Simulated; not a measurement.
## A self-consistent single point of a sheet of TiS2 (3 atoms in the cell) with the unnamed code

Method of the run: PBE (plane waves, PAW; the unnamed code).

Input:

Unnamed-code input:
```yaml
# TiS2
crystal:
  lattice:
    - [3.390881, 0.000000, 0.000000]
    - [-1.695440, 2.936588, 0.000000]
    - [0.000000, 0.000000, 16.783707]
  atoms:
    - { symbol: Ti, position: [0.000000, 0.000000, 0.500000] }
    - { symbol: S, position: [0.333333, 0.666667, 0.582929] }
    - { symbol: S, position: [0.666667, 0.333333, 0.417071] }
basis:
  ecutwfc: 30.9 Ry
kpoints:
  mp_grid: { grid: [9, 9, 1] }
hamiltonian:
  xc: pbe
  pseudopotentials: { kind: paw }
scf:
  occupations: { method: cold, width: 0.0073 Ry }
output:
  forces: true
  eigenvalues: true
  stress: true
```

The program printed (abridged):

```
WARN the atoms were moved onto the symmetric positions of the space group found under crystal.symmetry.tolerance 1.0e-5 (fractional …
WARN dft: RAYON_NUM_THREADS=1 ignored (pool sized by the plan → 1); use --threads N
Pseudopotentials: kind: paw
Pseudopotential: Ti, paw, valence charge 12
Pseudopotential: S, paw, valence charge 6
Crystal: 3 atoms, lattice volume = 167.126 Å³
Basis set: ecut = 420.4159175005146 eV, 3297 PW (Γ), exchange–correlation on 48×48×240 points (8 copies of the dense FFT grid, shifted against one another)
Bands: 16, of which v1, the nominal top of the filled ones, is band 12 counted from 1 (11 counted from 0)
Symmetry: 12 space group operations
Space group: P-3m1 (ITA 164), of the structure as read, at distance tolerance 5.5e-5 Å
k-points: 12 of 81
Initial density: superposition of atomic densities (neutral atoms: chi_scale 0, normalization atom), corrected by the library's trained network
Initial wavefunctions: pseudopotential atomic-orbital guess
Eigensolver: davidson
Functional: x = pbe(κ = 0.804, μ = 0.2195149727645171), c = pbe(β = 0.06672455060314922)
SCF iter   1: F=—  HF=-4307.668801 eV  |F-HF|=—  |Δ(HF+E_count)|=         —  Δρ=2.19e-3  dr2=1.75e-2  ethr=1.77e-3  ⟨swp⟩=7.7  Hψ=1200  notcnv=0
all-band conjugate gradients solve this SCF's bands
preconditioner: auto → LDOS
SCF iter   2: F=—  HF=-4307.677480 eV  |F-HF|=—  |Δ(HF+E_count)|=   8.68e-3  S|Δr|=    0.00e0  Δρ=4.43e-3  dr2=7.92e-2  ethr=7.27e-5  ⟨swp⟩=2.7  Hψ=485  notcnv=0
SCF iter   3: F=—  HF=-4307.668606 eV  |F-HF|=—  |Δ(HF+E_count)|=   8.87e-3  S|Δr|=    0.00e0  Δρ=3.97e-4  dr2=4.76e-4  ethr=7.27e-5  ⟨swp⟩=2.0  Hψ=312  notcnv=0
SCF iter   4: F=—  HF=-4307.668551 eV  |F-HF|=—  |Δ(HF+E_count)|=   5.58e-5  S|Δr|=    0.00e0  Δρ=4.81e-5  dr2=9.61e-6  ethr=1.98e-6  ⟨swp⟩=2.2  Hψ=278  notcnv=0
SCF iter   5: F=—  HF=-4307.668524 eV  |F-HF|=—  |Δ(HF+E_count)|=   2.67e-5  S|Δr|=    0.00e0  Δρ=2.38e-5  dr2=1.55e-6  ethr=4.00e-8  ⟨swp⟩=2.6  Hψ=337  notcnv=0
SCF iter   6: F=-4307.668524 eV  HF=-4307.668523 eV  |F-HF|=1.22e-7  |Δ(HF+E_count)|=   3.70e-7  S|Δr|=    0.00e0  Δρ=3.94e-6  dr2=1.95e-8  ethr=4.17e-10  ⟨swp⟩=5.4  Hψ=1065  notcnv=0
SCF 1 converged in 6 iterations: F = -4307.668524 eV  dr2 = 1.95e-8
SCF converged after 6 iterations
Stability not checked (fill_not_monotonic)
Free energy (F): -4307.668524 eV
Harris-Foulkes:  -4307.668523 eV  (|F-HF|=1.22e-7)
Internal energy: -4307.666505 eV  (E = F + TS)
E sigma→0 (E₀):  -4307.667851 eV
Entropy (-TS):   -0.002019 eV (-0.673 meV/atom)
Fermi energy:    -1.048449 eV
Step filling:    the computed levels leave a gap of 0.0956 eV = 1.0 smearing widths
--- Per-component energies (eV) ---
  E_band       = -429.192978
  E_kinetic    = 486.720274
  E_local      = -9878.566608  (includes V_loc(G=0)·N_el)
  E_nonlocal   = 62.650283
  E_hartree    = 4688.449721
  E_xc         = -292.842904
  E_vxc        = -298.282328  (∫ρ·V_xc dr)
  E_paw        = -2246.893738  (= ΣΔE_a)
  E_vpaw       = -178.614116  (= ΣTr[D̂ρ^β])
  E_aug_tail   = 0.000136  (compensation charges beyond the density's cutoff)
  E_ewald      = 2872.816331
  E_smearing   = -0.002019  (= −TS)
  E_closure    = -0.000000  (closes the sum)
  Σ components = -4307.668524   (vs F -4307.668524, Δ=0.00e0)
--- Forces (eV/Å), atoms counted from 1 ---
  atom   1  Ti    -0.00000000     0.00000000     0.00000000
  atom   2  S      0.00000000    -0.00000000     0.47434632
  atom   3  S     -0.00000000     0.00000000    -0.47434632
  max |Σ_I F_I| component: 1.85e-17 eV/Å
--- Stress (GPa, compression-positive) ---
        1.057777       0.000000      -0.000000
        0.000000       1.057777       0.000000
       -0.000000      -0.000000       1.266037
  P = ⅓ Tr σ = 1.1272 GPa (11.272 kbar)
  The stress holds the Pulay correction. Without it, at fixed plane waves, as pw.x and ABINIT print it: P = 1.1240 GPa
--- Band table (eV; the first three rows and the last of 12) ---
  k-point 0: bands = ["-58.7272", "-34.9741", "-34.9140", "-34.9140", "-14.7879", "-13.4608", "-5.7788", "-4.0126", "-4.0126", "-2.5079", "-1.0855", "-1.0855", "-0.6692", "-0.6692", "0.0580", "2.6776"]
  k-point 1: bands = ["-58.7256", "-34.9708", "-34.9307", "-34.9178", "-14.6404", "-13.4184", "-5.6129", "-4.4099", "-3.9582", "-2.1899", "-2.1684", "-1.6829", "-0.4697", "-0.0979", "0.3056", "2.1916"]
  k-point 2: bands = ["-58.7217", "-34.9730", "-34.9621", "-34.9273", "-14.2361", "-13.3084", "-5.1885", "-4.9873", "-3.8557", "-3.7115", "-2.2650", "-2.0368", "-0.6399", "0.3600", "0.6268", "1.8475"]
  k-point 11: bands = ["-58.7123", "-35.0114", "-35.0114", "-34.9423", "-13.0112", "-13.0112", "-5.3884", "-5.3884", "-5.2195", "-3.7710", "-3.5289", "-3.5289", "0.0111", "0.5696", "0.5696", "2.2181"]
```

The run converged in 6 iterations.

The starting cell was generated: these elements placed on a structure prototype, without a prior relaxation; it need not be a known phase or ordering of this composition. Its lattice was rescaled in the plane by a random factor within 2.5 % of one. Spin polarisation is off, so a magnetic state, if there is one, cannot be reached.
